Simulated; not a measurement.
Ga2S3, response to strain and stress

Take Ga$_{2}$S$_{3}$ (space group P-3m1, No. 164) as the base.

```yaml
crystal:
  lattice:
    - [3.56784, 0.00000, 0.00000]
    - [-1.78392, 3.08984, 0.00000]
    - [0.00000, 0.00000, 10.06698]
  atoms:
    - { symbol: Ga, position: [0.33333, 0.66667, 0.17022] }
    - { symbol: Ga, position: [0.66667, 0.33333, 0.82978] }
    - { symbol: S, position: [0.00000, 0.00000, 0.00000] }
    - { symbol: S, position: [0.33333, 0.66667, 0.71577] }
    - { symbol: S, position: [0.66667, 0.33333, 0.28423] }
```

Cartesian axes are those of the cell as printed.

Atoms relax in every strained cell; under biaxial strain the out-of-plane vector relaxes, under stress the whole cell.

Calculations: Kohn–Sham DFT with the PBE functional, run with PAW and 420 eV plane waves, no SOC.

Notes on the quantities. electron mass: principal values.

```tsv
variant	band gap	electron mass	smallest direct gap	gap character
base	0.53 eV	0.14, 0.55, 1.8 mₑ	0.85 eV	indirect, A–L (31 % along) → M
biaxial strain −4.75 %, plane normal [001]	0.23 eV	0.14, 0.52, 2.0 mₑ	0.75 eV	indirect, A–L (21 % along) → M
biaxial strain −1.46 %, plane normal [001]	0.46 eV	0.14, 0.54, 1.9 mₑ	0.83 eV	indirect, A–L (31 % along) → M
biaxial strain +4.00 %, plane normal [001]	0.47 eV	0.15, 0.56, 1.6 mₑ	0.79 eV	indirect, K–Γ (53 % along) → M
biaxial strain +4.08 %, plane normal [001]	0.46 eV	0.15, 0.56, 1.6 mₑ	0.79 eV	indirect, K–Γ (53 % along) → M
isotropic strain −0.99 %	0.47 eV	0.14, 0.53, 1.6 mₑ	0.83 eV	indirect, A–L (31 % along) → M
isotropic strain −0.92 %	0.48 eV	0.14, 0.53, 1.6 mₑ	0.83 eV	indirect, A–L (31 % along) → M
uniaxial strain ε_xx = −0.77 %	0.48 eV	–	–	–
tensor shear ε_yz = +0.63 %	0.53 eV	0.14, 0.54, 1.7 mₑ	0.85 eV	indirect, Γ–M₂ (29 % along) → Y₂
```

The relaxed structure is layered, with S–Ga–S–Ga–S sheets stacked along z. PBE was run without a dispersion correction, so the spacing between the sheets is likely too wide.

Masses are band curvatures over ±0.01 Å⁻¹ around the edge. One number stands for values within 4 % of each other. No symmetry-breaking start was tried, so stability is untested. The cell may lie outside the range where this phase exists. Ga2S3 in this structure type is a model phase that may not exist. A zero or small gap at this level can be the functional's error rather than a property of the material. k-point labels follow each cell's own Brillouin zone.
